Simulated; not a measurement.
Defect migration in Nb2O5 (C2/c): interstitial H, charge state +1. Method: PBE, PAW (plane waves to 420 eV).

Settings: 112 host sites, the relaxed PBE lattice, the Γ point alone, smearing 0.01 eV, spin-restricted, no image-charge correction. Energies are static. The charge state is imposed; whether it is stable for some Fermi level was not computed. Sites that were not tried may lie lower.

Image 4 of the converged band (H moves alone to another site (a rearrangement that moves the defect's centre by under 1 Å)), 0.085 eV above the start, with the true forces in eV/Å:

```xyz
113
Lattice="12.880 0.000 0.079 0.000 9.891 0.000 -2.743 0.000 10.947" Properties=species:S:1:pos:R:3:forces:R:3 pbc="T T T"
Nb     4.283     3.665     1.383    0.0140   -0.0046    0.0096
Nb     2.908     3.674     6.869    0.0133   -0.0028    0.0001
Nb     4.283     8.630     1.385    0.0224   -0.0054   -0.0128
Nb     2.932     8.602     6.872    0.0399   -0.0217    0.0053
Nb     0.789     3.740     4.163   -0.0097   -0.0057   -0.0184
Nb    -0.598     3.750     9.635   -0.0121   -0.0048   -0.0250
Nb     0.789     8.781     4.285   -0.0065    0.0521    0.1143
Nb    -0.591     8.693     9.635   -0.0112    0.0047    0.0042
Nb     1.457     1.209     1.410   -0.0095   -0.0007   -0.0102
Nb     0.079     1.228     6.924   -0.0230    0.0123    0.0051
Nb     1.478     6.138     1.427    0.0137   -0.0578   -0.0377
Nb     0.090     6.132     6.909    0.0058   -0.0135    0.0061
Nb     3.626     1.280     4.127   -0.0077    0.0091   -0.0072
Nb     2.233     1.273     9.600    0.0021   -0.0012    0.0006
Nb     3.597     6.214     4.126    0.0000   -0.0104   -0.0062
Nb     2.225     6.220     9.607   -0.0078   -0.0006    0.0055
O      2.440     4.617     0.729   -0.0064   -0.0040   -0.0102
O      1.097     4.601     6.212   -0.0091    0.0046    0.0042
O      2.455     9.567     0.738   -0.0041    0.0002   -0.0014
O      1.080     9.542     6.196   -0.0172    0.0087   -0.0065
O      2.606     2.795     4.806    0.0050   -0.0050    0.0011
O      1.228     2.802    10.286   -0.0012    0.0058    0.0052
O      2.580     7.746     4.799   -0.0083    0.0054   -0.0074
O      1.226     7.746    10.299    0.0039   -0.0082   -0.0046
O      3.287     2.139     2.077    0.0009   -0.0042    0.0030
O      1.921     2.132     7.554    0.0055    0.0022    0.0014
O      3.202     7.125     2.099   -0.0343    0.0062    0.0041
O      1.925     7.082     7.556   -0.0084   -0.0011   -0.0075
O      1.767     0.303     3.464    0.0010    0.0003    0.0000
O      0.407     0.328     8.943    0.0034    0.0010   -0.0010
O      1.770     5.277     3.475   -0.0005    0.0053   -0.0044
O      0.405     5.270     8.960    0.0000    0.0084   -0.0039
O     -1.023     4.381     4.123    0.0036   -0.0038    0.0004
O     -2.404     4.389     9.582    0.0044   -0.0036   -0.0038
O     -1.005     9.338     4.147    0.0324    0.0011   -0.0167
O     -2.398     9.343     9.585    0.0160   -0.0037   -0.0012
O     -0.349     0.549     1.376    0.0089    0.0073    0.0017
O     -1.709     0.540     6.860   -0.0020    0.0076   -0.0006
O     -0.359     5.482     1.343    0.0408    0.0038    0.0074
O     -1.718     5.480     6.861    0.0094   -0.0003    0.0017
O      0.090     2.217     5.421    0.0028    0.0011    0.0046
O     -1.293     2.232    10.875   -0.0015   -0.0008   -0.0040
O      0.074     7.174     5.450   -0.0013    0.0028   -0.0148
O     -1.296     7.186    10.914   -0.0001   -0.0082    0.0015
O      4.972     0.238     0.138   -0.0044   -0.0045    0.0041
O      3.601     0.234     5.598   -0.0095   -0.0084    0.0037
O      4.969     5.188     0.141   -0.0003    0.0000    0.0001
O      3.608     5.193     5.608   -0.0065    0.0001   -0.0025
O      4.277     4.713     2.856   -0.0020    0.0014   -0.0120
O      2.920     4.694     8.352    0.0003    0.0010   -0.0048
O      4.291     9.654     2.868   -0.0009    0.0044    0.0056
O      2.922     9.641     8.342   -0.0006    0.0044    0.0027
O      0.776     2.706     2.682    0.0004    0.0026    0.0089
O     -0.603     2.719     8.141   -0.0093    0.0257    0.0232
O      0.499     7.594     2.743   -0.0628    0.0055   -0.0052
O     -0.598     7.646     8.168    0.0014   -0.0045   -0.0060
Nb    10.720     1.191     1.413    0.0078    0.0185    0.0134
Nb     9.358     1.189     6.893   -0.0081   -0.0093   -0.0027
Nb    10.717     6.082     1.344    0.0125    0.0755    0.0947
Nb     9.356     6.125     6.890   -0.0035   -0.0005    0.0056
Nb     7.233     1.263     4.191   -0.0060   -0.0040   -0.0027
Nb     5.857     1.256     9.654   -0.0009    0.0086    0.0131
Nb     7.221     6.192     4.192   -0.0153   -0.0175    0.0125
Nb     5.842     6.219     9.652    0.0030   -0.0170   -0.0090
Nb     7.892     3.655     1.448    0.0417   -0.0045    0.0118
Nb     6.532     3.657     6.924    0.0029    0.0067    0.0143
Nb     7.907     8.608     1.447    0.0105   -0.0086   -0.0089
Nb     6.547     8.604     6.917    0.0053    0.0054   -0.0040
Nb    10.051     3.725     4.163   -0.0061    0.0058   -0.0049
Nb     8.672     3.721     9.613   -0.0081    0.0208    0.0300
Nb    10.023     8.669     4.141   -0.0276   -0.0601   -0.0220
Nb     8.676     8.689     9.615   -0.0206   -0.0154    0.0153
O      8.900     2.135     0.769   -0.0017   -0.0046   -0.0065
O      7.537     2.126     6.238   -0.0006    0.0028    0.0074
O      8.918     7.077     0.771   -0.0286   -0.0050   -0.0245
O      7.539     7.076     6.225   -0.0003    0.0064    0.0045
O      9.064     0.308     4.839    0.0001   -0.0128   -0.0145
O      7.668     0.328    10.311    0.0027   -0.0023   -0.0050
O      9.052     5.256     4.840   -0.0013    0.0002   -0.0004
O      7.677     5.274    10.317   -0.0173   -0.0082   -0.0118
O      9.733     4.621     2.112   -0.0211   -0.0346    0.0024
O      8.359     4.602     7.579   -0.0037   -0.0089   -0.0055
O      9.735     9.546     2.099   -0.0070    0.0048   -0.0067
O      8.357     9.550     7.565   -0.0006    0.0020   -0.0030
O      8.219     2.789     3.502    0.0084    0.0038    0.0042
O      6.846     2.798     8.969   -0.0048   -0.0050   -0.0070
O      8.288     7.703     3.482   -0.0423    0.0239    0.0182
O      6.839     7.740     8.968    0.0149    0.0129   -0.0021
O      5.423     1.923     4.160    0.0188    0.0023    0.0068
O      4.041     1.907     9.637   -0.0042   -0.0011   -0.0021
O      5.417     6.856     4.146   -0.0110   -0.0020   -0.0031
O      4.034     6.865     9.635    0.0115    0.0002   -0.0026
O      6.085     3.009     1.419    0.0081    0.0019    0.0079
O      4.724     3.023     6.887   -0.0115    0.0044   -0.0029
O      6.086     7.967     1.430   -0.0249   -0.0008   -0.0006
O      4.731     7.956     6.890    0.0040   -0.0059    0.0040
O      6.535     4.691     5.440   -0.0002    0.0063   -0.0059
O      5.160     4.696    10.924   -0.0051    0.0058   -0.0209
O      6.536     9.634     5.436    0.0022   -0.0042    0.0029
O      5.155     9.629    10.913   -0.0039    0.0096   -0.0103
O     11.416     2.713     0.158   -0.0041   -0.0045   -0.0039
O     10.056     2.697     5.645   -0.0015    0.0135   -0.0186
O     11.431     7.646     0.128   -0.0129   -0.0024    0.0101
O     10.060     7.637     5.611   -0.0027    0.0042   -0.0026
O     10.731     2.223     2.896    0.0014   -0.0118   -0.0070
O      9.368     2.210     8.381   -0.0004    0.0056    0.0011
O     10.928     7.213     2.834   -0.3167   -0.0437   -0.0057
O      9.362     7.176     8.355    0.0020   -0.0062   -0.0038
O      7.226     0.219     2.718   -0.0021    0.0078    0.0018
O      5.843     0.237     8.171   -0.0014   -0.0069   -0.0083
O      7.213     5.169     2.710   -0.0118    0.0078    0.0039
O      5.842     5.181     8.180   -0.0003   -0.0060   -0.0084
H     -0.572     7.423     2.743    0.5094    0.0403   -0.0375
```
